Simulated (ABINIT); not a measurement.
## A short convergence ladder for FePt (P4mm, 2 atoms in the cell)

```yaml
crystal:
  lattice:
    - [2.73360, 0.00000, 0.00000]
    - [0.00000, 2.73360, 0.00000]
    - [0.00000, 0.00000, 3.72855]
  atoms:
    - { symbol: Fe, position: [0.00000, 0.00000, 0.01341], spin: 3.0 }
    - { symbol: Pt, position: [0.50000, 0.50000, 0.50000] }
```
(The spins are starting values, not results.)

Base method: PBE, PAW (JTH v2.0 PBE PAW) (plane waves; ABINIT).

Base settings: pseudos = [Fe.GGA_PBE-JTH.xml, Pt.GGA_PBE-JTH.xml]; ecut = 816 eV; pawecutdg = 1633 eV; pawxcdev = 0; nsppol = 2; occopt = 7; tsmear = 0.1 eV; ngkpt = 6 6 4; nshiftk = 1; shiftk = 0 0 0.

The count of work is k-points × plane waves × bands × iterations; it is no time. Core times come from one kind of shared machine, to one figure; runs under 30 s give none.

**Shifted k-point meshes**

In this ladder: shiftk = 0.5 0.5 0.5.

Only quantities that move along the ladder and can be compared are tabulated.

All runs end ferromagnetic, with the Fe and Pt moments parallel; the size of the moments changes with the mesh. The 2 2 2 mesh has a single irreducible k-point, where the metal shows a false gap and a whole-number moment per cell.

| ngkpt | free energy less the last step's (meV/atom) | pressure (GPa) | largest difference of a force vector from the last step's (eV/Å) | net moment (μB/atom) | count of work / last | core time / last (rough) |
|---|---|---|---|---|---|---|
| 2 2 2 | -712.16 | -1.68 | 0.116 | 2.000 | 0.025 | 0.2 |
| 3 3 3 | 85.61 | -2.15 | 0.017 | 1.472 | 0.18 | 0.7 |
| 5 5 4 | -45.67 | -0.15 | 0.007 | 1.600 | 0.33 | 0.9 |
| 8 8 6 | 0.00 | 1.93 | 0.000 | 1.671 | 1.0 | 1 |

Coarsest ngkpt that holds the net moment within 0.05 μB/atom: not settled: the last two steps still differ by 0.071 μB/atom, over half the tolerance, so the ladder does not show it.

On the base run: the starting cell has typed, rounded lattice constants, without a prior relaxation at this level. Its lattice was rescaled by up to half a per cent. One atom was moved a little off its site on purpose. The magnetic order is the one reached from the typed start; others were not searched systematically. Without a gap this mesh is coarse (it stands for a supercell whose shortest vector is 15 Å).
